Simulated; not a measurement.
This concerns the energy of configuration A over configuration B. The value is E(A) − E(B).

Cell A: a slab of Al (fcc, Fm-3m) cut along (111), 92 atoms, hexagonal cell of 11.27 Å (109.9 Å²), symmetry P3m1 within 0.02 Å, 12.7 Å thick under 16 Å of vacuum, in-plane vectors held at the crystal's; planes from bottom to top: Al16 × 5 | C6H6, its two faces unlike (dipole correction applied); added, foreign or displaced atoms, above the top plane: C6H6 with no bond to the solid, its nearest contact C···Al 3.50 Å; spin state with PBE: run without spin, k-point mesh 4×4×1.
```
Al40C3H3
1.0
   11.26585     0.00000     0.00000
    5.63292     9.75651     0.00000
    0.00000     0.00000    29.13243
Al C H
80 6 6
Direct
  0.91675   0.16663   0.27433
  0.16663   0.16663   0.27433
  0.41668   0.16656   0.27440
  0.66675   0.16656   0.27440
  0.91666   0.41667   0.27428
  0.16656   0.41668   0.27440
  0.41667   0.41667   0.27443
  0.66675   0.41668   0.27440
  0.91659   0.66670   0.27436
  0.16656   0.66675   0.27440
  0.41668   0.66675   0.27440
  0.66670   0.66670   0.27436
  0.91666   0.91666   0.27428
  0.16663   0.91675   0.27433
  0.41667   0.91666   0.27428
  0.66670   0.91659   0.27436
  0.99999   0.99999   0.35509
  0.25002   0.99999   0.35509
  0.49999   0.99988   0.35517
  0.75013   0.99988   0.35517
  0.99999   0.25002   0.35509
  0.24993   0.24993   0.35519
  0.50007   0.24986   0.35520
  0.75014   0.24993   0.35519
  0.99988   0.49999   0.35517
  0.24986   0.50007   0.35520
  0.50007   0.50007   0.35520
  0.75013   0.49999   0.35517
  0.99988   0.75013   0.35517
  0.24993   0.75014   0.35519
  0.49999   0.75013   0.35517
  0.75000   0.75000   0.35516
  0.08333   0.08333   0.43452
  0.33335   0.08319   0.43464
  0.58344   0.08312   0.43459
  0.83346   0.08319   0.43464
  0.08319   0.33335   0.43464
  0.33325   0.33325   0.43449
  0.58351   0.33325   0.43449
  0.83346   0.33335   0.43464
  0.08312   0.58344   0.43459
  0.33325   0.58351   0.43449
  0.58344   0.58344   0.43459
  0.83330   0.58340   0.43469
  0.08319   0.83346   0.43464
  0.33335   0.83346   0.43464
  0.58340   0.83330   0.43469
  0.83330   0.83330   0.43469
  0.91668   0.16666   0.51411
  0.16666   0.16666   0.51411
  0.41680   0.16656   0.51387
  0.66664   0.16656   0.51387
  0.91665   0.41669   0.51421
  0.16656   0.41680   0.51387
  0.41667   0.41667   0.51362
  0.66664   0.41680   0.51387
  0.91673   0.66664   0.51427
  0.16656   0.66664   0.51387
  0.41680   0.66664   0.51387
  0.66664   0.66664   0.51427
  0.91665   0.91665   0.51421
  0.16666   0.91668   0.51411
  0.41669   0.91665   0.51421
  0.66664   0.91673   0.51427
  0.99998   0.99998   0.59497
  0.25004   0.99998   0.59497
  0.49990   0.00032   0.59504
  0.74979   0.00032   0.59504
  0.99998   0.25004   0.59497
  0.25004   0.25004   0.59439
  0.49985   0.25031   0.59455
  0.74992   0.25004   0.59439
  0.00032   0.49990   0.59504
  0.25031   0.49985   0.59455
  0.49985   0.49985   0.59455
  0.74979   0.49990   0.59504
  0.00032   0.74979   0.59504
  0.25004   0.74992   0.59439
  0.49990   0.74979   0.59504
  0.75000   0.75000   0.59505
  0.29258   0.54072   0.71151
  0.41670   0.54072   0.71151
  0.54072   0.41670   0.71151
  0.54072   0.29258   0.71151
  0.41670   0.29258   0.71151
  0.29258   0.41670   0.71151
  0.19580   0.63749   0.71109
  0.41670   0.63749   0.71109
  0.63749   0.41670   0.71109
  0.63749   0.19580   0.71109
  0.41670   0.19580   0.71109
  0.19580   0.41670   0.71109
```

Cell B: a slab of Al (fcc, Fm-3m) cut along (111), 92 atoms, hexagonal cell of 11.27 Å (109.9 Å²), symmetry P3m1 within 0.02 Å, 13.6 Å thick under 19 Å of vacuum, in-plane vectors held at the crystal's; planes from bottom to top: Al16 × 5 | C6H6; added, foreign or displaced atoms, above the top plane: C6H6 with no bond to the solid, its nearest contact C···Al 4.29 Å; spin state with PBE: run without spin, k-point mesh 4×4×1.
```yaml
crystal:
  lattice:
    - [11.26585, 0.00000, 0.00000]
    - [5.63292, 9.75651, 0.00000]
    - [0.00000, 0.00000, 32.08286]
  atoms:
    - { symbol: Al, position: [0.91667, 0.16667, 0.25760] }
    - { symbol: Al, position: [0.16667, 0.16667, 0.25760] }
    - { symbol: Al, position: [0.41667, 0.16667, 0.25760] }
    - { symbol: Al, position: [0.66666, 0.16667, 0.25760] }
    - { symbol: Al, position: [0.91666, 0.41667, 0.25759] }
    - { symbol: Al, position: [0.16667, 0.41667, 0.25760] }
    - { symbol: Al, position: [0.41667, 0.41667, 0.25761] }
    - { symbol: Al, position: [0.66666, 0.41667, 0.25760] }
    - { symbol: Al, position: [0.91667, 0.66667, 0.25759] }
    - { symbol: Al, position: [0.16667, 0.66666, 0.25760] }
    - { symbol: Al, position: [0.41667, 0.66666, 0.25760] }
    - { symbol: Al, position: [0.66667, 0.66667, 0.25759] }
    - { symbol: Al, position: [0.91666, 0.91666, 0.25759] }
    - { symbol: Al, position: [0.16667, 0.91667, 0.25760] }
    - { symbol: Al, position: [0.41667, 0.91666, 0.25759] }
    - { symbol: Al, position: [0.66667, 0.91667, 0.25759] }
    - { symbol: Al, position: [0.99999, 0.99999, 0.33094] }
    - { symbol: Al, position: [0.25002, 0.99999, 0.33094] }
    - { symbol: Al, position: [0.50000, 0.00001, 0.33093] }
    - { symbol: Al, position: [0.74999, 0.00001, 0.33093] }
    - { symbol: Al, position: [0.99999, 0.25002, 0.33094] }
    - { symbol: Al, position: [0.25002, 0.25002, 0.33095] }
    - { symbol: Al, position: [0.49999, 0.25001, 0.33096] }
    - { symbol: Al, position: [0.74997, 0.25002, 0.33095] }
    - { symbol: Al, position: [0.00001, 0.50000, 0.33093] }
    - { symbol: Al, position: [0.25001, 0.49999, 0.33096] }
    - { symbol: Al, position: [0.49999, 0.49999, 0.33096] }
    - { symbol: Al, position: [0.74999, 0.50000, 0.33093] }
    - { symbol: Al, position: [0.00001, 0.74999, 0.33093] }
    - { symbol: Al, position: [0.25002, 0.74997, 0.33095] }
    - { symbol: Al, position: [0.50000, 0.74999, 0.33093] }
    - { symbol: Al, position: [0.75000, 0.75000, 0.33092] }
    - { symbol: Al, position: [0.08333, 0.08333, 0.40314] }
    - { symbol: Al, position: [0.33337, 0.08336, 0.40317] }
    - { symbol: Al, position: [0.58331, 0.08338, 0.40318] }
    - { symbol: Al, position: [0.83328, 0.08336, 0.40317] }
    - { symbol: Al, position: [0.08336, 0.33337, 0.40317] }
    - { symbol: Al, position: [0.33336, 0.33336, 0.40322] }
    - { symbol: Al, position: [0.58328, 0.33336, 0.40322] }
    - { symbol: Al, position: [0.83328, 0.33337, 0.40317] }
    - { symbol: Al, position: [0.08338, 0.58331, 0.40318] }
    - { symbol: Al, position: [0.33336, 0.58328, 0.40322] }
    - { symbol: Al, position: [0.58331, 0.58331, 0.40318] }
    - { symbol: Al, position: [0.83333, 0.58333, 0.40314] }
    - { symbol: Al, position: [0.08336, 0.83328, 0.40317] }
    - { symbol: Al, position: [0.33337, 0.83328, 0.40317] }
    - { symbol: Al, position: [0.58333, 0.83333, 0.40314] }
    - { symbol: Al, position: [0.83333, 0.83333, 0.40314] }
    - { symbol: Al, position: [0.91657, 0.16672, 0.47538] }
    - { symbol: Al, position: [0.16672, 0.16672, 0.47538] }
    - { symbol: Al, position: [0.41671, 0.16678, 0.47549] }
    - { symbol: Al, position: [0.66651, 0.16678, 0.47549] }
    - { symbol: Al, position: [0.91665, 0.41669, 0.47538] }
    - { symbol: Al, position: [0.16678, 0.41671, 0.47549] }
    - { symbol: Al, position: [0.41667, 0.41667, 0.47562] }
    - { symbol: Al, position: [0.66651, 0.41671, 0.47549] }
    - { symbol: Al, position: [0.91672, 0.66664, 0.47538] }
    - { symbol: Al, position: [0.16678, 0.66651, 0.47549] }
    - { symbol: Al, position: [0.41671, 0.66651, 0.47549] }
    - { symbol: Al, position: [0.66664, 0.66664, 0.47538] }
    - { symbol: Al, position: [0.91665, 0.91665, 0.47538] }
    - { symbol: Al, position: [0.16672, 0.91657, 0.47538] }
    - { symbol: Al, position: [0.41669, 0.91665, 0.47538] }
    - { symbol: Al, position: [0.66664, 0.91672, 0.47538] }
    - { symbol: Al, position: [0.99999, 0.99999, 0.54870] }
    - { symbol: Al, position: [0.25002, 0.99999, 0.54870] }
    - { symbol: Al, position: [0.49999, 0.00007, 0.54878] }
    - { symbol: Al, position: [0.74994, 0.00007, 0.54878] }
    - { symbol: Al, position: [0.99999, 0.25002, 0.54870] }
    - { symbol: Al, position: [0.25006, 0.25006, 0.54889] }
    - { symbol: Al, position: [0.49994, 0.25012, 0.54926] }
    - { symbol: Al, position: [0.74987, 0.25006, 0.54889] }
    - { symbol: Al, position: [0.00007, 0.49999, 0.54878] }
    - { symbol: Al, position: [0.25012, 0.49994, 0.54926] }
    - { symbol: Al, position: [0.49994, 0.49994, 0.54926] }
    - { symbol: Al, position: [0.74994, 0.49999, 0.54878] }
    - { symbol: Al, position: [0.00007, 0.74994, 0.54878] }
    - { symbol: Al, position: [0.25006, 0.74987, 0.54889] }
    - { symbol: Al, position: [0.49999, 0.74994, 0.54878] }
    - { symbol: Al, position: [0.75000, 0.75000, 0.54868] }
    - { symbol: C, position: [0.29271, 0.54062, 0.68060] }
    - { symbol: C, position: [0.41667, 0.54062, 0.68060] }
    - { symbol: C, position: [0.54062, 0.41667, 0.68060] }
    - { symbol: C, position: [0.54062, 0.29271, 0.68060] }
    - { symbol: C, position: [0.41667, 0.29271, 0.68060] }
    - { symbol: C, position: [0.29271, 0.41667, 0.68060] }
    - { symbol: H, position: [0.19599, 0.63734, 0.68077] }
    - { symbol: H, position: [0.41667, 0.63734, 0.68077] }
    - { symbol: H, position: [0.63734, 0.41667, 0.68077] }
    - { symbol: H, position: [0.63734, 0.19599, 0.68077] }
    - { symbol: H, position: [0.41667, 0.19599, 0.68077] }
    - { symbol: H, position: [0.19599, 0.41667, 0.68077] }
```

All numbers come from an electronic-structure code, plane waves with PAW, the program's default PAW set, cutoff 420 eV, 500 eV for r2SCAN. The structures were relaxed with PBE+D3(BJ), within the held lattices, till forces were small; other levels are single points on them. Both cells hold benzene flat over the same hollow site in the same orientation, and differ mainly in its height over the surface. Neutral cells; Fermi-Dirac smearing of at most 0.10 eV in the solids, energies taken to zero width. The lattices are those relaxed with PBE+D3(BJ), so at other levels the solids can be strained, which adds to the spread. Larger cells are relaxed from a start prepared with the learned potential CHGNet, on a coarser mesh till forces fall under 0.03 eV/Å, which some starts already meet. A dispersion term (D3(BJ), or D4 for r2SCAN) was computed beside these levels and is taken off wherever the name lacks it. No zero-point or thermal terms. The structures are where the relaxations stopped. Forces on a molecule this far from a surface are small even away from a minimum, so the two heights needn't be two separate minima, and the values compare heights rather than binding sites. Values are for these cell sizes. Cell A has symmetry P3m1 within 0.02 Å and got no random move, so less symmetric positions, which may lie lower, weren't tried. Cell B has symmetry P3m1 within 0.02 Å and got no random move, so less symmetric positions, which may lie lower, weren't tried.

Levels: PBE, PBE+D3(BJ), PBEsol, RPBE, r2SCAN, r2SCAN+D4.

Q: Say for each level which of the two is the more stable.

A: B: PBE (0.10), RPBE (0.29); A: PBE+D3(BJ) (-0.17), r2SCAN+D4 (-0.09); too close to call: PBEsol (-0.05), r2SCAN (0.01) (values in eV; within 0.05 eV of zero counts as too close to call). The levels shown span 0.46 eV, from PBE+D3(BJ) (-0.17) to RPBE (0.29). They disagree on the sign.
